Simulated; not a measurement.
The reference is Hf in the hcp (Mg type) structure (space group P6_3/mmc, No. 194; a = 3.204 Å, c = 5.073 Å; relaxed with 0.1 eV smearing). Axes: x lies along a and z along c of the hexagonal cell.

The values are results of Kohn–Sham DFT with the PBE functional, run with PAW and 420 eV plane waves, spin-orbit coupling left out, not measurements.

For the base:

- Pressure = 0.0 GPa

The change: the cell is compressed by 0.50 % along x with no lateral relaxation; the atoms relax in the strained cell.

Q: What does the calculation give for the pressure after the change?

A: The pressure (mean of the normal stresses, compression positive) goes from zero to 0.5 GPa.

Q: What does the calculation give for the energy relative to the base after the change?

A: The energy goes up by 0.3 meV/atom.

No phonon test of stability was made. The final runs are not spin-polarised.
